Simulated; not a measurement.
**Pressure series in NbTe2**

The reference is NbTe$_{2}$ (space group C2/m, No. 12; a = 14.7637 Å, b = 3.6745 Å, c = 9.4455 Å, α = γ = 90.00°, β = 110.60°; layered).

Cell and atoms are relaxed at each pressure.

Method: r2SCAN+rVV10 (PAW, without spin-orbit coupling).

Notes on the quantities. enthalpy: H = E + PV relative to the base's energy.

```tsv
variant	density	shortest interatomic distance	enthalpy
base	7.23 g/cm³	2.672 Å	–
pressure 0.3 GPa	7.29 g/cm³	2.671 Å	+0.05 eV/atom
pressure 0.7 GPa	___	___	+0.12 eV/atom
pressure 1.5 GPa	7.49 g/cm³	2.666 Å	+0.24 eV/atom
```

**Question.** Fill in the withheld entries from the trend.

**Answer.** 
- pressure 0.7 GPa, density: 7.36 g/cm³
- pressure 0.7 GPa, shortest interatomic distance: 2.669 Å

Load acts through the strain it causes; cell and atoms are relaxed under it. Stability against distortions was not tested. The final runs are not spin-polarised. An odd electron count without spin: NbTe2.
